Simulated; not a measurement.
**Worked sum: energy of the reaction between neutral defects in MgB2 (P6/mmm)**

We look at the energy of the reaction between neutral defects in MgB2 (P6/mmm). Reaction: cell B + C (graphite) → cell A + Be (hcp). A negative value means that the right-hand side lies lower.

A: a supercell of 54 sites of MgB2 (P6/mmm) with C on a B site (3 B at 1.69 Å); an odd number of electrons; spin state with PBE: no moments.

B: a supercell of 54 sites of MgB2 (P6/mmm) with Be on a B site (3 B at 1.90 Å); an odd number of electrons; spin state with PBE: no moments.

Method: PAW, neutral cells at 0 K with nuclei at rest, on structures from PBE+D3(BJ). The program runs with its default PAW set. Other levels take these structures. The lattices are those relaxed with PBE+D3(BJ), so at other levels the solids can be strained, which adds to the spread. Larger cells are relaxed from a start prepared with the learned potential CHGNet, on a coarser mesh till forces fall under 0.03 eV/Å, which some starts already meet. Cell A has symmetry P-6m2 within 0.02 Å and got no random move, so less symmetric positions, which may lie lower, weren't tried. Cell B has symmetry P-6m2 within 0.02 Å and got no random move, so less symmetric positions, which may lie lower, weren't tried.

Total energies of the cells in eV, at zero smearing width. They compare only within one column; the weights balance every element.

```json
[
 {"cell": "A: MgB2:C_B", "atoms": "54", "weight": "+1", "PBE+D3(BJ)": "-40358.88588", "RPBE": "-40432.35513"},
 {"cell": "B: MgB2:Be_B", "atoms": "54", "weight": "−1", "PBE+D3(BJ)": "-40199.19311", "RPBE": "-40271.97709"},
 {"cell": "Be (hcp)", "atoms": "2", "weight": "+1/2", "PBE+D3(BJ)": "-186.26240", "RPBE": "-187.31526"},
 {"cell": "C (graphite)", "atoms": "4", "weight": "−1/4", "PBE+D3(BJ)": "-1004.33912", "RPBE": "-1008.87576"}
]
```

PBE+D3(BJ): (-40358.88588) − (-40199.19311) + 1/2 × (-186.26240) − 1/4 × (-1004.33912) = -1.739 eV.

RPBE: (-40432.35513) − (-40271.97709) + 1/2 × (-187.31526) − 1/4 × (-1008.87576) = -1.817 eV.

What follows from the PBE+D3(BJ) value: Per mole of the reaction as written, -1.739 eV × 96.485 = -167.8 kJ.
